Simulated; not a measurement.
**Mg2Si: pressure series**

Consider Mg₂Si (space group Fm-3m, No. 225).

```
Mg2Si
1.0
    0.00000     3.16894     3.16894
    3.16894     0.00000     3.16894
    3.16894     3.16894     0.00000
Si Mg
1 2
Direct
  0.00000   0.00000   0.00000
  0.25000   0.25000   0.25000
  0.75000   0.75000   0.75000
```

Cell and atoms are relaxed at each pressure.

Computed with r2SCAN, spin-orbit coupling left out.

```tsv
pressure (GPa)	volume per atom (Å³/atom)
-2	22.020
-1	21.601
0	21.215
0.9	20.903
2.1	20.516
4.5	19.828
15	17.705
22.5	?
30	15.841
```

### Question
Fit the third-order Birch–Murnaghan form P(V) = (3B₀/2)[(V₀/V)^(7/3) − (V₀/V)^(5/3)]·[1 + (3/4)(B₀′ − 4)((V₀/V)^(2/3) − 1)] (squares taken in P) to the rows shown and predict the withheld row.

### Answer
Least squares on the printed values gives V₀ = 21.219 Å³/atom, B₀ = 58.3 GPa, B₀′ = 3.9; this predicts 16.663 Å³/atom, and the run gives 16.665 Å³/atom, 0.002 higher.

Load acts through the strain it causes; cell and atoms are relaxed under it. Stability against distortions was not tested. Competing high-pressure phases were not computed. The final runs are not spin-polarised.
